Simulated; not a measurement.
Worked example: dielectric-response calculation of TlCl (rock-salt form, Fm-3m, 2 atoms in the cell; the ambient phase is of the CsCl type).

Method: LDA (PW92), default PAW files made with PBE (plane waves).

```
CELL_PARAMETERS angstrom
      0.00000     3.20345     3.20345
      3.20345     0.00000     3.20345
      3.20345     3.20345     0.00000
ATOMIC_POSITIONS crystal
  Tl 0.00000 0.00000 0.00000
  Cl 0.50000 0.50000 0.50000
```

Reference input (self-consistent single point, DFT, LDA (PW92), plane waves, default PAW files made with PBE): basis.ecutwfc = 420 eV; kpoints.mp_grid.grid = 7 7 7; hamiltonian.xc = lda; hamiltonian.pseudopotentials = {kind: paw} (the program's default PAW files); scf.occupations.method = fixed. This run's input differs from it in these lines:

Input:
```diff
@@ -12,3 +12,3 @@
 kpoints:
-  mp_grid: { grid: [7, 7, 7] }
+  mp_grid: { grid: [9, 9, 9] }
 hamiltonian:
@@ -18,6 +18,4 @@
   occupations: { method: fixed }
-output:
-  forces: true
-  eigenvalues: true
-  stress: true
+dielectric:
+  field_mesh: kpoints
```

Output, abridged:

```
SCF iter   1: F=—  HF=-12192.369946 eV  |F-HF|=—  |Δ(HF+E_count)|=         —  Δρ=6.14e-3  dr2=3.81e-2  ethr=1.77e-3  ⟨swp⟩=4.0  Hψ=4803  notcnv=0  defer=65
all-band conjugate gradients solve this SCF's bands
preconditioner: auto → none
SCF iter   2: F=—  HF=-12192.356506 eV  |F-HF|=—  |Δ(HF+E_count)|=   1.34e-2  Δρ=2.77e-3  dr2=3.98e-3  ethr=1.90e-4  ⟨swp⟩=2.3  Hψ=2188  notcnv=0  defer=129
SCF iter   3: F=—  HF=-12192.355294 eV  |F-HF|=—  |Δ(HF+E_count)|=   1.21e-3  Δρ=9.91e-4  dr2=4.80e-4  ethr=1.99e-5  ⟨swp⟩=2.0  Hψ=1963  notcnv=0  defer=137
SCF iter   4: F=—  HF=-12192.355142 eV  |F-HF|=—  |Δ(HF+E_count)|=   1.52e-4  Δρ=3.26e-4  dr2=4.62e-5  ethr=2.40e-6  ⟨swp⟩=1.0  Hψ=1050  notcnv=0  defer=86
SCF iter   5: F=—  HF=-12192.355125 eV  |F-HF|=—  |Δ(HF+E_count)|=   1.76e-5  Δρ=4.37e-5  dr2=7.22e-7  ethr=2.31e-7  ⟨swp⟩=2.1  Hψ=1804  notcnv=0  defer=2
SCF iter   6: F=—  HF=-12192.355126 eV  |F-HF|=—  |Δ(HF+E_count)|=   1.95e-6  Δρ=3.28e-6  dr2=7.10e-9  ethr=3.61e-9  ⟨swp⟩=2.0  Hψ=1801  notcnv=0
SCF iter   7: F=-12192.355126 eV  HF=-12192.355126 eV  |F-HF|=2.55e-11  |Δ(HF+E_count)|=  5.02e-10  Δρ=2.75e-7  dr2=1.74e-11  ethr=1.00e-12  ⟨swp⟩=2.9  Hψ=4633  notcnv=0
SCF 1 converged in 7 iterations: F = -12192.355126 eV  dr2 = 1.74e-11
DFPT response loops at Γ: preconditioner auto → none (the input reference at scf.mixing.eps_inf says where Resta's filter doesn't serve); β = 0.50 …
Free energy (F): -12192.355126 eV
Internal energy: -12192.355126 eV  (E = F + TS)
E sigma→0 (E₀):  -12192.355126 eV
Fermi energy:    3.470737 eV
--- Dielectric response (ions clamped): 1 representative field direction + reference, on 75 of 729 k-points (Σ response iterations 7) ---
  k mesh reduced under 8 symmetry operations, with k and −k counted as one. Each operation leaves every solved perturbation unchanged …
  ε∞ (high-frequency dielectric tensor):
        4.552112    -0.000000    -0.000000
   [... lines left out ...]
        -0.00000    1.84710    0.00000
        -0.00000    0.00000    1.84710
    site 1:
        -1.84710   -0.00000    0.00000
         0.00000   -1.84710   -0.00000
         0.00000   -0.00000   -1.84710
  Z* charge neutrality: 4.371e-5 e pre-enforcement
  k-mesh period / interband length: 40.8 Å / 1.86 Å = 21.91 at k = (0.0000, 0.0000, 0.4444), direct gap 2.316 eV — 14 or more, which is no proof of convergence
```

The run converged in 7 iterations. 

Summary of the result:
Free energy E − TS (on the zero of these files): -12192.3551 eV
Top of the valence band on the k-point mesh (on the code's own zero): 3.47 eV
Gap on the k-point mesh, which misses the zone-boundary point L, near which the smallest direct gap was found: 2.32 eV
ε∞ at this k-point mesh, which may be far from converged in small-gap cells (xx, yy, zz): 4.55, 4.55, 4.55
Born charges at this mesh (mean of the diagonal, e): Tl 1.85, Cl -1.85

The starting cell comes from a database of computed structures (which also holds hypothetical and non-ambient phases and stackings), without a prior relaxation at this level. Its lattice was rescaled by up to half a per cent. Spin-orbit coupling is off.
